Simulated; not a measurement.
(Si,C): CSi$_{15}$

A 16-atom cell of (Si,C) started in the diamond structure, site fractions Si 0.938, C 0.062, short-range order -0.07 in the first shell of the mixed sites (0 is random, a negative value favours unlike neighbours), space group F-43m at the end, an ordered arrangement that its symmetry holds.

The mixing enthalpy is taken against the end members in the diamond type, relaxed in the same cell and mesh.

Values marked by level come from PBE (plane waves to 420 eV, PAW); HSE06 (plane waves to 420 eV, PAW). Geometries and values that name no level are of the first. No spin–orbit coupling; PBE gaps are too small against experiment. Its k-point mesh 4×4×4, Fermi–Dirac width 0.01 eV. HSE06 ran on meshes of its own (3×3×3); its edges and gaps are taken over the mesh and over extra points off it, mostly where PBE has its edges.

The volume per atom comes out as 19.03 Å³, the Si–Si bonds is 2.351 Å on average, from 2.313 to 2.398 (28) and the C–Si bonds is 2.076 Å on average, from 2.076 to 2.076 (4). The mixing enthalpy per site of the mixed sublattice is 115 meV. The departure of the mean lattice parameter from Vegard's line comes out as -0.2 % and the PBE gap over the mesh and listed points off it comes out as closed or nearly so. The HSE06 gap (3×3×3 mesh) is 0.20 eV.

```
CELL_PARAMETERS angstrom
      0.00000     5.33954     5.33954
      5.33954     0.00000     5.33954
      5.33954     5.33954     0.00000
ATOMIC_POSITIONS crystal
  Si 0.37334 0.37555 0.37555
  Si 0.36222 0.41334 0.86222
  Si 0.36222 0.86222 0.41334
  Si 0.36222 0.86222 0.86222
  Si 0.87555 0.37555 0.37555
  Si 0.87555 0.37555 0.87334
  Si 0.87555 0.87334 0.37555
  Si 0.91334 0.86222 0.86222
  Si 0.25063 0.24937 0.24937
  Si 0.25063 0.24937 0.75063
  Si 0.25063 0.75063 0.24937
  C  0.25000 0.75000 0.75000
  Si 0.75000 0.25000 0.25000
  Si 0.74937 0.24937 0.75063
  Si 0.74937 0.75063 0.24937
  Si 0.74937 0.75063 0.75063
```
